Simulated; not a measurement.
The parent structure is PtS2 in the CdI2 type structure (space group P-3m1, No. 164; a = 3.584 Å, c = 4.657 Å; layered, stacked along the Cartesian z axis). Axes: x lies along a and z along c of the hexagonal cell.

All numbers come from DFT with PBE-D3(BJ), PAW potentials and a 420 eV plane-wave cutoff, no spin-orbit coupling.

Before the change:

| Property | Result |
|---|---|
| Gap character | absent |
| Band gap | zero |
| Pressure | 0.0 GPa |

It is then changed as follows: the cell is stretched by 2.00 % along z with no lateral relaxation, atoms relaxed at fixed cell.

How does this affect the gap character, energy relative to the base, band gap and pressure?

The gap character changes from absent to indirect, Γ → H–A (53 % along); the energy rises by 0.8 meV/atom; the band gap becomes 0.16 eV (base: zero); the pressure (mean of the normal stresses, compression positive) goes from zero to -0.6 GPa.

Spin-orbit coupling, missing from the scalar runs, can matter with Pt. Only the changed cell carries an imposed strain; the base is fully relaxed. Whether these cells are dynamically stable was not tested. All final runs are without spin polarisation. PBE-D3(BJ) makes the layer spacing of PtS2 too short, and the zero gap of the base belongs to this level of theory: real bulk PtS2 is a semiconductor.
